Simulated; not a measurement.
Consider the energy of one form of Si over another. The value is E(A) − E(B), in meV per atom.

A: Si (R-3), 8 atoms in the cell; this is a cell whose start was taken from, or built on, an entry of a structure database, and that this text hasn't matched to a measured one, k-point mesh 8×8×8 on the run's own vectors.
```
CELL_PARAMETERS angstrom
      0.00000     0.00000     5.66272
     -4.72169    -2.72607    -1.88757
      4.72169    -2.72607    -1.88757
ATOMIC_POSITIONS crystal
  Si 0.52163 0.50185 0.80373
  Si 0.47837 0.49815 0.19627
  Si 0.71790 0.19627 0.69812
  Si 0.28210 0.80373 0.30188
  Si 0.01978 0.30188 0.49815
  Si 0.98022 0.69812 0.50185
  Si 0.71398 0.00000 0.00000
  Si 0.28602 0.00000 0.00000
```

B: Si (diamond, Fd-3m), 2 atoms in the cell, k-point mesh 10×10×10 on the run's own vectors.
```
Si
1.0
    0.00000     2.73485     2.73485
    2.73485     0.00000     2.73485
    2.73485     2.73485     0.00000
Si
2
Direct
  0.75000   0.75000   0.75000
  0.50000   0.50000   0.50000
```

Computed with an electronic-structure code (plane waves, PAW), its PAW set soft_1, cutoff 420 eV, 500 eV for r2SCAN. The structures are at rest with PBE; other levels are single points on them. HSE06 runs on coarser k-point meshes, mended by the PBE difference between the two meshes. Neutral cells; Fermi-Dirac smearing of at most 0.05 eV in the solids, energies taken to zero width. The lattices are those relaxed with PBE, so at other levels the solids can be strained, which adds to the spread. A dispersion term (D3(BJ), or D4 for r2SCAN) was computed beside these levels and is taken off wherever the name lacks it. Nuclei at rest; no vibrational terms. The structures are the rest points that the relaxations reached, not proven lowest. No phonons were computed, so the higher form may be unstable once its symmetry is let go.

Q: Predict the value from HSE06.

A: 178 meV/atom for A less B, so Si (diamond, Fd-3m) (B) lies lower.

Q: What do the other levels give, and how wide is the spread?

A: 
```csv
Method,value (meV/atom),less HSE06
r2SCAN,196,18
```

The levels shown span 18 meV/atom, from HSE06 (178) to r2SCAN (196).

The program is a quantum-chemistry and plane-wave code.
